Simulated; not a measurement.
Consider Te (space group P3_121, No. 152; a = 4.521 Å, c = 5.955 Å; made of chains). Axes: x lies along a and z along c of the hexagonal cell.

Computed with an electronic-structure code, PBE, PAW, cutoff 420 eV, no SOC, earlier PAW set.

For the base:

The band gap comes out as 0.23 eV and the smallest direct gap is 0.24 eV.

Now apply this change: biaxial strain +0.17 %, plane normal [001], relaxed out of plane (Cartesian); in-plane vectors clamped, the third vector and the atoms free.

Task: Predict the new band gap.

Result: The band gap goes up by 0.01 eV, from 0.23 eV to 0.24 eV.

Task: What does the calculation give for the out-of-plane strain after the change?

Result: The out-of-plane strain amounts to -0.11 %.

Task: Predict the new smallest direct gap.

Result: The smallest direct gap increases by 0.01 eV (0.24 eV → 0.25 eV).

Task: How does this affect the in-plane stress?

Result: The mean in-plane stress (compression positive) is -0.04 GPa, a slight tension.

Spin-orbit coupling, missing from the scalar runs, can matter with Te. Whether these cells are dynamically stable was not tested. No dispersion term is included, though the crystal is made of layers, chains or molecules, so its spacings can come out too wide. Te is a narrow-gap semiconductor in reality too, though PBE tends to underestimate gaps.
